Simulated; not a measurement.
Take ZnCu$_{2}$GeS$_{4}$ (space group I-4, No. 82; a = 5.267 Å, c = 10.485 Å) as the base. Axes: x, y, z lie along a, b, c of the conventional cell.

Modification: compressive biaxial strain of 0.55 % in the plane normal to [001], as in epitaxy on a mismatched substrate; the out-of-plane cell vector and the atoms relax.

Levels (PAW, earlier PAW set): PBEsol (420 eV, no SOC); HSE06 (420 eV, spin-orbit coupling left out); PBEsol+SOC (420 eV, with spin-orbit coupling).

One geometry, relaxed with PBEsol, under each level:

The valence-band top lists the three highest levels at Γ (Kramers pairs under SOC), from the VBM.

```json
[
 {"level": "PBEsol", "band gap": "0.63 eV", "lowest conduction level above the VBM at special points": "Γ 0.63 eV; X 0.81 eV; G 1.06 eV", "valence-band top at Γ": "0.00, -0.05, -0.05 eV", "pressure": "0.38 GPa"},
 {"level": "HSE06", "band gap": "(withheld)", "lowest conduction level above the VBM at special points": "(withheld)", "valence-band top at Γ": "–", "pressure": "–"},
 {"level": "PBEsol+SOC", "band gap": "0.62 eV", "lowest conduction level above the VBM at special points": "Γ 0.62 eV; X 0.81 eV; G 1.05 eV; R 1.05 eV", "valence-band top at Γ": "0.00, -0.05, -0.07 eV", "pressure": "0.37 GPa"}
]
```

Give the withheld HSE06 results.


- HSE06, band gap: 1.87 eV
- HSE06, lowest conduction level above the VBM at special points: Γ 1.87 eV; X 1.95 eV; G 2.21 eV

Single points use the geometry relaxed with PBEsol. Differences between runs with and without spin-orbit coupling are approximate. No phonon test of stability was made. The runs without spin-orbit coupling are not spin-polarised.
